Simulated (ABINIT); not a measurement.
**Short convergence ladders for ZnTe (R3m, 2 atoms in the cell)**

```
ZnTe
1.0
    0.00000     3.04085     3.04085
    3.04085     0.00000     3.04085
    3.04085     3.04085     0.00000
Zn Te
1 1
Cartesian
  0.02887   0.02887   0.02887
  1.52042   1.52042   1.52042
```

Base method: PBE, PAW (JTH v2.0 PBE PAW) (plane waves; ABINIT).

Base settings: pseudos = [Zn.GGA_PBE-JTH.xml, Te.GGA_PBE-JTH.xml]; ecut = 60 Ry; pawecutdg = 120 Ry; occopt = 3; tsmear = 0.00183747 Ha; ngkpt = 3 3 3; nshiftk = 1; shiftk = 0 0 0; potentials = JTH v2.0 PBE PAW; nband = 14.

The count of work is k-points × plane waves × bands × iterations; it is no time. 

**The cutoff for other potential files**

Level: DFT, PBE, plane waves, norm-conserving pseudopotentials (PseudoDojo nc-sr-05 PBE standard).

In this ladder: pseudos = [Zn.upf, Te.upf]; pawecutdg = default; nband = 24; potentials = PseudoDojo nc-sr-05 PBE standard.

The second cell is the first with its lattice scaled by 0.98.

The mesh stays at the base's, so the ladder's end is converged at best in this setting alone.

Only quantities that move along the ladder and can be compared are tabulated; the gap is left out on so coarse a mesh.

| ecut | free energy less the last step's (meV/atom) | energy of the compressed cell less the first (meV/atom) | pressure (GPa) | largest difference of a force vector from the last step's (eV/Å) | count of work / last |
|---|---|---|---|---|---|
| 38 Ry | 41478.48 | 649.32 | -892.73 | 0.016 | 0.10 |
| 46 Ry | 11191.57 | 291.10 | -352.26 | 0.043 | 0.13 |
| 58 Ry | 893.02 | 53.44 | -44.86 | 0.004 | 0.19 |
| 72 Ry | 13.24 | 57.44 | 2.37 | 0.000 | 0.28 |
| 84 Ry | 1.17 | 56.93 | 3.63 | 0.000 | 0.35 |
| 100 Ry | 0.83 | 56.93 | 3.63 | 0.000 | 0.46 |
| 126 Ry | 0.32 | 56.93 | 3.64 | 0.000 | 0.69 |
| 168 Ry | 0.00 | 56.92 | 3.64 | 0.000 | 1.0 |

Coarsest ecut that holds the energy of the compressed cell less the first within 2 meV/atom of the last step, with all finer ones: 72 Ry, at 0.28 of the last step's count of work; the step before is off by 3.5 meV/atom.

Coarsest ecut that holds the forces within 0.02 eV/Å of the last step, with all finer ones: 58 Ry, at 0.19 of the last step's count of work; the step before is off by 0.043 eV/Å.

Coarsest ecut that holds the free energy within 2 meV/atom of the last step, with all finer ones: 84 Ry, at 0.35 of the last step's count of work; the step before is off by 13 meV/atom.

The energy difference between the two cells stays within 1 meV/atom of the last step's from 72 Ry on, the total only from 100 Ry on: much of the error is common to both cells and cancels.

At the lowest cutoff the pressure lies 896 GPa under the last step's, the usual sign of Pulay stress in an incomplete plane-wave basis.

**The relaxed cell against the cutoff**

On ZnTe (F-43m, 2 atoms in the cell): atoms on their sites.

In this ladder: ionmov = 22; ntime = 40; tolmxf = 0.0001 Ha/bohr; optcell = 2; dilatmx = 1.08; ecutsm = 0.5 Ha. Moved along: pawecutdg.

The mesh stays at the base's, so the ladder's end is converged at best in this setting alone.

Only quantities that move along the ladder and can be compared are tabulated; the gap is left out on so coarse a mesh.

These are the values that this program gave, and no reference: the one-centre exchange-correlation terms come from a truncated expansion.

```csv
ecut,relaxed volume (Å³/atom),relaxation steps
30 Ry,30.306,4
36 Ry,30.291,5
42 Ry,30.355,4
52 Ry,30.347,4
60 Ry,30.342,4
72 Ry,30.353,4
90 Ry,30.340,4
120 Ry,30.339,4
```

Coarsest ecut that holds the relaxed volume within 0.03 Å³/atom of the last step, with all finer ones: 42 Ry; the step before is off by 0.047 Å³/atom.

On the base run: the starting cell has typed, rounded lattice constants, without a prior relaxation at this level. Its lattice was rescaled by up to half a per cent. One atom was moved a little off its site on purpose.
